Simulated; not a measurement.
CdTe (Imm2), PBE with spin-orbit coupling, rigid bands: Condition of this run: uniaxial stress along [110] of 0.5 GPa (compression positive) (the target of the relaxation). band gap 0.48 eV, N_c = 3.54e17 cm⁻³ and N_v = 8.26e18 cm⁻³ at 300 K, conductivity masses along z (a = (-0.02, 3.22, 3.27) Å; b = (3.22, -0.02, 3.27) Å; c = (3.20, 3.20, 0.00) Å) of 0.0663 mₑ (electrons) and 0.556 mₑ (holes). Take k_BT = 0.02585 eV.

Problem. What thermal injection velocity √(2k_BT/πm) limits a ballistic channel along the direction named?

Solution. 2.09e7 cm/s for electrons and 7.22e6 cm/s for holes, a ratio of √(m_h/m_e) = 2.90, for dilute carriers.

Problem. What built-in voltage has an abrupt junction with N_A = 1e16 and N_D = 1e17 cm⁻³, all dopants ionised?

Solution. V_bi = E_g/e − (k_BT/e) ln(N_c N_v/(N_A N_D)) = 0.48 − 0.02585 × 7.98 = 0.27 V. It follows the computed gap one for one.

Problem. Find the intrinsic carrier density and the intrinsic Fermi level.

Solution. n_i = √(N_c N_v) exp(−E_g/2k_BT) = 1.71e18 × exp(−9.28) = 1.6e14 cm⁻³. The level lies (k_BT/2) ln(N_v/N_c) = 41 meV from mid-gap (positive towards the conduction band). Each 0.1 eV added to the gap lowers n_i by a factor of 6.9.

Rigid, parabolic bands with the computed gap; masses take one relaxation time for all states. Geometry: cell and atoms relaxed with PBEsol.
